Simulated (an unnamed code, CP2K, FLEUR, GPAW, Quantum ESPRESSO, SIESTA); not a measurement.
## One structure in several programs: ZnS (P6_3mc, 8 atoms in the cell)

Self-consistent single point.

```xyz
8
Lattice="3.8082 0.0000 0.0000 -1.9041 3.2980 0.0000 0.0000 0.0000 12.4501" Properties=species:S:1:pos:R:3 pbc="T T T"
Zn     1.9041     1.0993     9.3367
Zn     0.0000     2.1987     3.1117
Zn     0.0000     0.0000     6.2251
Zn     0.0000     0.0000     0.0000
S      1.9041     1.0993    11.6748
S      0.0000     2.1987     5.4498
S      0.0000     0.0000     8.5575
S      0.0000     0.0000     2.3324
```

Shared settings, as the unnamed code writes them: kpoints.mp_grid.grid = 7 7 2; scf.occupations.method = fixed. Potentials and cutoffs stand in the table.

| code | model | pressure (GPa) | largest force (eV/Å) | gap on the mesh (eV) | cutoff |
|---|---|---|---|---|---|
| SIESTA | GGA PBEsol, numerical atomic orbitals DZP, PseudoDojo PBEsol standard norm-conserving potentials (rewritten from UPF to PSML) | 0.08 | 0.019 | 2.619 | grid 350 Ry |
| GPAW | PBEsol, GPAW PAW datasets PBEsol (made by gpaw-setup) | -1.26 | 0.011 | 2.045 | 850 eV |
| unnamed code | PBEsol, PAW files made with PBE | -1.35 | 0.011 | 2.047 | default |
| CP2K | PBEsol, GPW, DZVP-MOLOPT-SR-GTH basis, GTH-PBE potentials (GTH_POTENTIALS) | -0.73 | 0.013 | 1.993 | grid 600 Ry |
| Quantum ESPRESSO | PBEsol, PSlibrary PAW (PBE) pseudopotentials | -2.17 | 0.011 | 2.038 | 50 Ry |
| FLEUR | PBEsol, all-electron FLAPW (FLEUR), scalar-relativistic valence | – | 0.012 | 2.053 | Kmax 4 1/bohr |

A dash marks a value that a program does not give, or that is left out as unsure.

Gaps are read on the mesh.

The spread over the programs that give each value: pressure within 2.25 GPa; largest force within 0.008 eV/Å; gap on the mesh within 0.626 eV.

SIESTA and CP2K use small atom-centred bases, whose incompleteness enters pressures, forces and empty levels differently from a plane-wave cutoff. FLEUR treats all electrons, but the usual bases taken here (sphere radii, linearisation, local orbitals, empty states) were not tested for convergence, so the values are no reference for the others. The unnamed code's pressure is given at a fixed set of plane waves, as the other plane-wave codes print theirs; with its correction for the finite basis it is -1.28 GPa. In the pressure, SIESTA (by 1.43) lies more than 1 GPa from the median of the plane-wave programs. In the gap, SIESTA (by 0.574) lies more than 0.12 eV from the median of the plane-wave programs.

The starting cell comes from a database of computed structures (which also holds hypothetical and non-ambient phases and stackings), without a prior relaxation at this level. Its lattice was rescaled by a random factor within 2.5 % of one.

Keys are those of the unnamed code.
